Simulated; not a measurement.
Start of a relaxation of hcp Mg (0 0 1) on 4H silicon carbide (0 0 1) (film strained to the substrate, started from cuts of the bulks and a machine-learned relaxation; slabs Si8C8 and Mg4, which can lie off the formulas), prepared with a machine-learned potential:

```
CELL_PARAMETERS angstrom
      3.09409     0.00000     0.02101
      1.54704     2.67956     0.01940
      1.63690     1.22265    31.31921
ATOMIC_POSITIONS crystal
  Si 0.00241 0.97258 0.11331
  Si 0.93741 0.89624 0.27500
  Si 0.29966 0.26999 0.19408
  Si 0.73169 0.66758 0.03534
  C  0.97417 0.94667 0.17326
  C  0.91969 0.86580 0.33541
  C  0.27783 0.23972 0.25461
  C  0.67714 0.64862 0.09349
  Si 0.89155 0.81863 0.43681
  Si 0.84508 0.74168 0.60063
  Si 0.20289 0.11466 0.51823
  Si 0.57950 0.52225 0.35592
  C  0.87688 0.79163 0.49693
  C  0.82046 0.71301 0.65903
  C  0.18650 0.08634 0.57769
  C  0.56493 0.49515 0.41631
  Mg 0.32290 0.20876 0.70185
  Mg 0.63338 0.49773 0.79220
  Mg 0.24424 0.09327 0.87661
  Mg 0.46084 0.38050 0.96341
```

The numbers are results of PBE (plane waves to 420 eV, PAW), not measurements. No spin–orbit coupling; the runs are not spin-polarised. Its k-point mesh 12×12×1, Fermi–Dirac width 0.05 eV.

Held fixed: cell quantities a, b, gamma; free forces relaxed under 0.04 eV/Å.

Problem. What does it relax into, and how much energy is released?

Solution. The energy falls by 0.545 eV, and the end has space group Cm.

```
CELL_PARAMETERS angstrom
      3.09310    -0.00041     0.08115
      1.54623     2.67922     0.06841
      2.24589     1.44437    31.17329
ATOMIC_POSITIONS crystal
  Si 0.07506 0.00087 0.11208
  Si 0.96775 0.89352 0.27514
  Si 0.35471 0.28044 0.19364
  Si 0.79556 0.72132 0.03073
  C  0.03496 0.96071 0.17298
  C  0.92770 0.85352 0.33595
  C  0.31457 0.24032 0.25467
  C  0.75501 0.68089 0.09184
  Si 0.86034 0.78634 0.43810
  Si 0.75197 0.67830 0.60174
  Si 0.13983 0.06598 0.51959
  Si 0.58072 0.50659 0.35663
  C  0.82022 0.74629 0.49892
  C  0.71198 0.63851 0.66147
  C  0.09925 0.02554 0.58069
  C  0.54053 0.46648 0.41765
  Mg 0.35265 0.27920 0.70057
  Mg 0.62595 0.55210 0.79011
  Mg 0.23268 0.15935 0.87667
  Mg 0.50769 0.43453 0.96096
```
